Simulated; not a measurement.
Consider the formation energy of InP (wurtzite, P6₃mc) from the elements. Reaction: P (black phosphorus) + In (I4/mmm) → InP (wurtzite). The sign is products less reactants. The value is per atom of the solid.

InP (wurtzite, P6₃mc), 4 atoms in the cell; this is a cell whose start was taken from, or built on, an entry of a structure database, and that this text hasn't matched to a measured one, k-point mesh 12×12×6 on the run's own vectors.
```yaml
crystal:
  lattice:
    - [4.15911, 0.00000, 0.00000]
    - [-2.07956, 3.60190, 0.00000]
    - [0.00000, 0.00000, 6.83330]
  atoms:
    - { symbol: In, position: [0.66667, 0.33333, 0.50034] }
    - { symbol: In, position: [0.33333, 0.66667, 0.00034] }
    - { symbol: P, position: [0.66667, 0.33333, 0.87466] }
    - { symbol: P, position: [0.33333, 0.66667, 0.37466] }
```

P (black phosphorus, Cmce), 4 atoms in the cell, k-point mesh 10×8×10 on the run's own vectors. Conventional cell: a = 3.3232 Å, b = 10.1915 Å, c = 4.1583 Å, α = 90.00°, β = 90.00°, γ = 90.00°.

In (I4/mmm), 1 atom in the cell, k-point mesh 24×24×24 on the run's own vectors. Conventional cell: a = b = 3.3743 Å, c = 4.5820 Å, α = β = γ = 90.00°.

Computed with an electronic-structure code (plane waves, PAW), its PAW set soft_1, cutoff 500 eV. The structures are at rest with PBE+D3(BJ); other levels are single points on them. Neutral cells; Fermi-Dirac smearing of at most 0.10 eV in the solids, energies taken to zero width. The lattices are those relaxed with PBE+D3(BJ), so at other levels the solids can be strained. No zero-point or thermal terms. The runs are scalar-relativistic, without spin-orbit coupling.

Predict the value from r2SCAN+D4.

-0.38 eV/atom, for P (black phosphorus) + In (I4/mmm) → InP (wurtzite).

The program is an electronic-structure code.
